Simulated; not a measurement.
Here is the system:

Host crystal: monoclinic ZrO2, with a band gap (PBE, scalar-relativistic without spin-orbit coupling).

End structure of Al on the 1x1 (100) surface of monoclinic ZrO2 (cut with top plane 2 O), one in a 1x1 cell, started at the site 'bridge O-O (span 5.2 Å)':

```
CELL_PARAMETERS angstrom
      5.24177     0.00000     0.00000
      0.00000     5.37884     0.00000
      0.00000     0.00000    29.00000
ATOMIC_POSITIONS crystal
  O  0.19624 0.87249 0.33776
  O  0.30376 0.37249 0.33776
  Zr 0.07348 0.16444 0.37438
  Zr 0.42652 0.66444 0.37438
  O  0.74107 0.90195 0.40069
  O  0.75893 0.40195 0.40069
  O  0.24260 0.43749 0.42438
  O  0.25740 0.93749 0.42438
  Zr 0.55443 0.17422 0.45111
  Zr 0.94557 0.67422 0.45111
  O  0.66766 0.50149 0.48762
  O  0.83234 0.00149 0.48762
  O  0.17182 0.67564 0.51162
  O  0.33684 0.17009 0.51340
  Zr 0.05085 0.99263 0.54837
  Zr 0.44810 0.49213 0.54897
  O  0.75211 0.73517 0.57703
  O  0.76302 0.24733 0.57618
  O  0.25418 0.24514 0.60193
  O  0.25504 0.75532 0.60028
  Zr 0.56171 0.99727 0.62173
  Zr 0.94785 0.49544 0.62712
  O  0.69451 0.26549 0.66724
  O  0.69508 0.73295 0.66781
  Al 0.46749 0.50008 0.68861
```

Slab: 25 atoms, 9.4 Å thick at the start under the adsorbate (thin: gaps and levels are the slab's own); k 4x4x1, smearing 0.01 eV, dipole-corrected; 12 atoms held, the rest relaxed; no symmetry held; spin-polarised, no spin-orbit, no U, no dispersion correction. The starting moment vanished. At the end it is bonded to 2 O + 4 Zr. In PBE it is, or lies within 0.03 eV of, the lowest of the starts that converged.

A negative adsorption energy means that the adsorbate is more stable on the surface than in its reference.

What is the computed adsorption energy against an atom of fcc Al (PBE)?

0.63 eV

What is the computed gap of the slab on its k-mesh (PBE)?

0.09 eV

Estimate the change of the step from the bottom to the top vacuum level, against the clean slab that PBE returns for this input.

-0.84 eV

Predict the highest filled level below the top vacuum level from PBE.

3.31 eV
